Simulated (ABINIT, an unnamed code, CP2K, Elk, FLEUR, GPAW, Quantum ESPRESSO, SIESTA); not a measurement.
**K2S (Fm-3m, 3 atoms in the cell) computed with different codes at matched settings**

Self-consistent single point.

```
CELL_PARAMETERS angstrom
      0.00000     3.79850     3.79850
      3.79850     0.00000     3.79850
      3.79850     3.79850     0.00000
ATOMIC_POSITIONS crystal
  K  0.75000 0.75000 0.75000
  K  0.25000 0.25000 0.25000
  S  0.00000 0.00000 0.00000
```

Shared settings, as the unnamed code writes them: kpoints.mp_grid.grid = 5 5 5; scf.occupations.method = fermi_dirac; scf.occupations.width = 0.01 eV. Potentials and cutoffs stand in the table.

| code | model | pressure (GPa) | gap on the mesh (eV) | cutoff |
|---|---|---|---|---|
| GPAW | PBEsol, GPAW PAW datasets PBEsol (made by gpaw-setup) | -1.69 | 2.107 | 600 eV |
| SIESTA | GGA PBEsol, numerical atomic orbitals DZP, PseudoDojo PBEsol standard norm-conserving potentials (rewritten from UPF to PSML) | -2.16 | 1.794 | grid 300 Ry |
| Elk | PBEsol, all-electron FP-LAPW, Elk's shipped species files, APW+lo basis with extra local orbitals | – | 2.108 | rgkmax 7.5 |
| ABINIT | PBEsol, PAW (JTH v2.0 PBE PAW, files made for PBE) | -1.62 | 2.106 | 21 Ha |
| CP2K | PBEsol, GPW, DZVP-MOLOPT-SR-GTH basis, GTH-PBE potentials (GTH_POTENTIALS) | -1.58 | 2.148 | grid 500 Ry |
| unnamed code | PBEsol, PAW files made with PBE | -1.66 | 2.105 | default |
| FLEUR | PBEsol, all-electron FLAPW (FLEUR), scalar-relativistic valence | – | 2.125 | Kmax 3.8 1/bohr |
| Quantum ESPRESSO | PBEsol, PSlibrary PAW (PBE) pseudopotentials | -1.78 | 2.108 | 50 Ry |

A dash marks a value that a program does not give, or that is left out as unsure.

Gaps are read on the mesh.

The spread over the programs that give each value: pressure within 0.58 GPa; gap on the mesh within 0.354 eV.

SIESTA and CP2K use small atom-centred bases, whose incompleteness enters pressures, forces and empty levels differently from a plane-wave cutoff. Elk and FLEUR treat all electrons, but the usual bases taken here (sphere radii, linearisation, local orbitals, empty states) were not tested for convergence, so the values are no reference for the others. The unnamed code's pressure is given at a fixed set of plane waves, as the other plane-wave codes print theirs. In the gap, SIESTA (by 0.313) lies more than 0.12 eV from the median of the plane-wave programs.

The starting cell comes from a database of computed structures (which also holds hypothetical and non-ambient phases and stackings), without a prior relaxation at this level. Its lattice was rescaled by a random factor within 2.5 % of one.

Keys are those of the unnamed code.
